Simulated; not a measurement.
A structure of (Si,Ti)3N4 alloy cell TiN8Si5 (spinel nitride start) off equilibrium:

```xyz
28
Lattice="-0.0016 -3.9654 -3.9654 0.0000 -3.9629 3.9629 -7.9494 -0.0016 -0.0016" Properties=species:S:1:pos:R:3 pbc="T T T"
Si    -3.0107    -2.9604     1.0025
Ti    -6.9649    -2.9572    -2.9572
Si    -3.0054    -4.9784    -1.0155
Si    -6.8875    -0.9661    -0.9661
Si    -1.0476    -1.0084     0.9893
Si    -4.9248    -4.9666     1.0035
Si    -1.0476    -2.9736     2.9545
Si    -4.9248    -2.9595    -1.0037
Ti    -0.0116    -3.9538     0.0091
Si    -3.9357     0.0034     0.0034
Si    -5.9586    -2.0146     1.9483
Si    -2.0249    -1.9823    -1.9823
N     -7.0464    -1.0398     0.9272
N     -3.0403    -4.8814     0.9184
N     -1.1444    -5.0763    -1.1134
N     -4.9940    -1.0354    -1.0354
N     -4.8792    -3.0479     0.9150
N     -1.0513    -3.0403    -3.0403
N     -6.7748    -2.8322    -1.0021
N     -2.9385    -2.9168     2.9075
N     -7.0464    -3.0358     2.9231
N     -3.0403    -3.0445    -0.9185
N     -1.1668    -2.8639     1.0990
N     -4.9046    -2.9118    -2.9118
N     -4.9201    -4.8994    -0.9365
N     -0.9271    -0.9405    -0.9405
N     -6.7748    -4.9650     1.1307
N     -2.9385    -1.0554     1.0461
```

Level of theory: PBE (plane waves to 420 eV, PAW). Spin–orbit coupling is left out; the runs are not spin-polarised. Its k-point mesh 4×4×3, Fermi–Dirac width 0.01 eV.

Problem. What forces act on the atoms (eV/Å, in the order given), and what is the pressure?

Solution. 
| atom | Fx | Fy | Fz |
|---|---|---|---|
| Si1 | -0.093 | -0.222 | -0.222 |
| Ti2 | -0.084 | -0.334 | -0.334 |
| Si3 | -0.244 | 0.276 | 0.276 |
| Si4 | -0.400 | 0.032 | 0.032 |
| Si5 | 0.070 | 0.083 | -0.270 |
| Si6 | 0.321 | 0.138 | -0.303 |
| Si7 | 0.070 | -0.270 | 0.083 |
| Si8 | 0.321 | -0.303 | 0.138 |
| Ti9 | 0.162 | 0.194 | 0.194 |
| Si10 | -0.162 | 0.031 | 0.031 |
| Si11 | 0.159 | 0.078 | 0.078 |
| Si12 | -0.108 | 0.058 | 0.058 |
| N13 | 0.181 | 0.377 | 0.069 |
| N14 | 0.038 | -0.064 | 0.180 |
| N15 | 0.372 | 0.185 | 0.185 |
| N16 | 0.233 | 0.070 | 0.070 |
| N17 | 0.054 | 0.276 | 0.276 |
| N18 | 0.163 | -0.044 | -0.044 |
| N19 | -0.502 | -0.421 | 0.276 |
| N20 | -0.339 | -0.275 | 0.059 |
| N21 | 0.181 | 0.069 | 0.377 |
| N22 | 0.038 | 0.180 | -0.064 |
| N23 | 0.312 | -0.457 | -0.457 |
| N24 | 0.009 | -0.020 | -0.020 |
| N25 | 0.128 | -0.106 | -0.106 |
| N26 | -0.038 | 0.136 | 0.136 |
| N27 | -0.502 | 0.276 | -0.421 |
| N28 | -0.339 | 0.059 | -0.275 |

Pressure: -1.11 GPa.
